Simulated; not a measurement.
Starting geometry of a relaxation of a model of amorphous Co₃₆Zr₆Ta₆, as a machine-learned potential (CHGNet) left it. It is a model cell: composition and starting density were chosen by hand, and all elements were melted together.

```xyz
48
Lattice="8.5411 0.0000 0.0000 0.0000 8.5411 0.0000 0.0000 0.0000 8.5411" Properties=species:S:1:pos:R:3 pbc="T T T"
Co     1.5650     5.8801     0.4558
Co     0.7483     7.4296     2.1657
Co     1.7708     1.0566     0.8203
Co     3.3603     6.1904     7.4561
Co     6.6348     5.9926     3.5768
Co     3.7208     4.9707     0.9369
Co     0.1486     1.6559     7.4695
Co     5.1672     7.8130     3.9009
Co     6.6130     7.9995     5.9918
Co     6.4471     1.0310     8.1203
Co     4.1239     5.5798     3.3722
Co     4.5322     4.1635     6.7606
Co     0.9767     3.3529     1.2825
Co     7.5516     8.1817     3.6852
Co     4.9575     6.3201     5.6910
Co     6.4122     7.4658     1.5528
Co     2.2496     8.2803     7.4551
Co     7.3234     3.0494     0.7348
Co     2.8088     5.1134     5.3894
Co     5.1324     7.6650     7.8606
Co     7.3860     1.6531     5.1474
Co     5.0659     2.9878     0.1352
Co     0.3557     8.2940     5.7819
Co     7.9361     5.4572     1.5798
Co     0.2770     6.2924     4.3601
Co     1.9307     1.4483     5.7881
Co     3.9958     1.0145     0.1461
Co     6.7946     3.1790     6.9089
Co     7.2500     5.6483     6.0771
Co     7.8998     3.6689     3.1692
Co     8.0775     0.8306     1.2640
Co     8.4676     4.5697     7.8848
Co     5.7478     4.3158     2.0361
Co     1.1151     6.1265     6.5853
Co     3.5730     0.9812     3.7338
Co     2.9471     3.0987     4.5173
Zr     5.9872     1.4365     2.5403
Zr     4.6442     1.2649     6.0850
Zr     3.4941     7.6171     1.6859
Zr     0.9235     1.4203     3.3946
Zr     2.3919     3.2789     7.6438
Zr     5.6166     3.7987     4.5683
Ta     1.7165     5.0963     2.8922
Ta     3.3978     2.7805     2.0418
Ta     8.2883     7.5325     8.1947
Ta     2.6774     7.5170     4.8869
Ta     5.9992     5.4253     8.3261
Ta     0.3402     3.7524     5.4417
```

Method: PBE, scalar-relativistic without spin-orbit coupling (plane waves to 420 eV, PAW). Sampling: one k-point at (1/4, 1/4, 1/4); Fermi-Dirac width 0.1 eV; collinear spin, started from moments on atoms; no Hubbard U, moments started parallel, and no other order was tried (at the end a net moment of 34.3 μB, with all Co moments parallel and small opposite moments induced on Zr). One k-point is coarse where levels lie close to the Fermi energy, as here: forces can move by some tenths of an eV/Å on a denser mesh. The cell may change its volume and shape.

Cut-offs for bonds: Co-Co 3.02 Å, Co-Zr 3.68 Å, Co-Ta 3.64 Å, Zr-Zr 4.04 Å, Zr-Ta 3.72 Å, Ta-Ta 3.56 Å.

Question: What does the relaxation do?

Answer: The energy falls by 22 meV/atom in 13 steps, and the largest force component goes from 0.68 to 0.015 eV/Å. The run converged. The volume changes by +0.9 %, to 628.9 Å³ (the energy change holds a step of up to some meV/atom where a fresh plane-wave basis is taken at the new cell). Stress components of up to 0.0 GPa stay. Mean coordination at one set of cut-offs (metal atoms count anions alone where O, N, F or Cl are present): Co 11.53 to 11.78, Zr 16.83 to 17.17, Ta 15.00 to 15.50.

Question: Which 12 atoms move most, and how (Å, apart from the cell's own change and a common shift)?

Answer: 
| atom | dx | dy | dz |
|---|---|---|---|
| Co16 | -0.40 | -0.49 | 0.28 |
| Co20 | 0.14 | -0.02 | 0.40 |
| Zr37 | -0.01 | -0.12 | -0.27 |
| Co5 | 0.00 | -0.08 | 0.28 |
| Co6 | 0.18 | 0.22 | 0.00 |
| Co21 | -0.10 | -0.11 | -0.21 |
| Zr38 | -0.13 | -0.13 | 0.17 |
| Co17 | -0.22 | 0.09 | -0.09 |
| Co4 | 0.03 | 0.25 | -0.01 |
| Co25 | 0.09 | -0.19 | -0.11 |
| Co14 | 0.10 | -0.08 | -0.18 |
| Ta47 | 0.11 | -0.12 | -0.15 |
